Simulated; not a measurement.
Base system: V2O3 in the corundum structure (space group R-3c, No. 167; a = 4.775 Å, c = 14.234 Å (hexagonal axes); ferromagnetic). Axes: x lies along a and z along c of the hexagonal cell.

Structures relaxed with DFT with PBEsol, PAW potentials and a 420 eV plane-wave cutoff, scalar-relativistic without spin-orbit coupling, earlier PAW set.

Base:

Simulated powder pattern, Co Kα, λ = 1.79026 Å (kinematic, ideal powder, no thermal factors, no anomalous dispersion; the 14 strongest lines at most, above 2 %, up to 2θ = 90°):

```
2θ (°)  I/Imax (%)       hkl
------  ----------  --------
29.00           74     (012)
38.76           64     (104)
44.04           66     (110)
44.34          8.8     (006)
49.63           27     (113)
53.59           10     (202)
60.09           19     (024)
64.27          100     (116)
71.79          8.9     (122)
77.44           16     (214)
80.99           35     (300)
83.38           11  (1 0 10)
85.51          3.6     (119)
```

After one change:

Simulated powder pattern, Co Kα, λ = 1.79026 Å (kinematic, ideal powder, no thermal factors, no anomalous dispersion; the 14 strongest lines at most, above 2 %, up to 2θ = 90°):

| 2θ (°) | I/Imax (%) |
|---|---|
| 29.55 | 74 |
| 39.52 | 64 |
| 44.91 | 67 |
| 45.21 | 9.1 |
| 50.63 | 27 |
| 54.68 | 11 |
| 61.34 | 18 |
| 65.62 | 100 |
| 73.36 | 9.2 |
| 79.17 | 16 |
| 82.83 | 35 |
| 85.30 | 10 |
| 87.52 | 3.6 |

Q: What was done to the base?
A. biaxial strain +0.87 %, plane normal [001], relaxed out of plane
B. isotropic strain −1.84 %
C. uniaxial strain ε_zz = −4.10 %
D. biaxial strain +1.56 %, plane normal [001], relaxed out of plane

A: B, isotropic strain −1.84 %. Its volume per atom is 8.86 Å³ against 9.37 Å³, and its space group is R-3c (No. 167).

The magnetic state is the one reached from the starting moments; the real material's order can differ, and small cells can't hold many antiferromagnetic ones. No phonon test of stability was made. No Hubbard U is applied, and correlation can decide whether such a compound is a metal. The base started in C2/c and relaxed to R-3c at this level.
